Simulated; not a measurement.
Results of PBE (plane waves, PAW) for zinc-blende KF (model structure).

Run with plane-wave cutoff 500 eV, 10×10×10 k mesh, gaussian smearing 0.02 eV, scalar-relativistic PAW data made under PBE.

Cell (relaxed at this level):

Space group F-43m (No. 216); a = b = c = 5.9507 Å, α = β = γ = 90.00°

```csv
atom,site,symmetry,x,y,z
K,4a,-43m,0.0000,0.0000,0.0000
F,4d,-43m,0.7500,0.7500,0.7500
```
(The calculation used a cell of 2 atoms; values per cell refer to that cell.)

What does this level give for the band gap?


band gap: 5.06 eV (on the SCF k mesh)

Note: the relaxation could raise the start's symmetry but not lower it, so the cell can be a saddle point.

Computed values are for the static lattice.

The result took around 17 core-seconds (rough).

A model structure was made by putting elements into a prototype or built by hand; it is no filed structure, need not be a known phase, and can be a saddle point held by its symmetry.
